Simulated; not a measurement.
Consider InP in the zinc blende structure (space group F-43m, No. 216).

```yaml
crystal:
  lattice:
    - [0.00000, 2.95348, 2.95348]
    - [2.95348, 0.00000, 2.95348]
    - [2.95348, 2.95348, 0.00000]
  atoms:
    - { symbol: In, position: [0.00000, 0.00000, 0.00000] }
    - { symbol: P, position: [0.25000, 0.25000, 0.25000] }
```

All numbers come from r2SCAN (PAW, no spin-orbit coupling).

Strains are applied to the cell and any free atomic positions relax.

One change was made to it. Results:

The valley order (the lowest conduction-band minima on the path, energy above the VBM, named in the base's zone) goes from Γ 1.03 eV; L along ⟨111⟩ 1.80 eV; X along ⟨100⟩ 2.04 eV to Γ 1.12 eV; L along ⟨111⟩ 1.84 eV; X along ⟨100⟩ 2.02 eV; the energy grows by 1.3 meV/atom.

Problem. What was done to the base?
A. isotropic strain −0.50 %
B. isotropic strain −2.50 %
C. isotropic strain −1.50 %

Solution. A, isotropic strain −0.50 %. The mean gap deformation potential ΔEg/Δln V amounts to -5.8 eV. For comparison, the valley order in the other runs: isotropic strain −2.50 % gives Γ 1.47 eV; X along ⟨100⟩ 1.92 eV; L along ⟨111⟩ 2.00 eV; isotropic strain −1.50 % gives Γ 1.29 eV; L along ⟨111⟩ 1.92 eV; X along ⟨100⟩ 1.97 eV.

Stability against distortions was not tested.
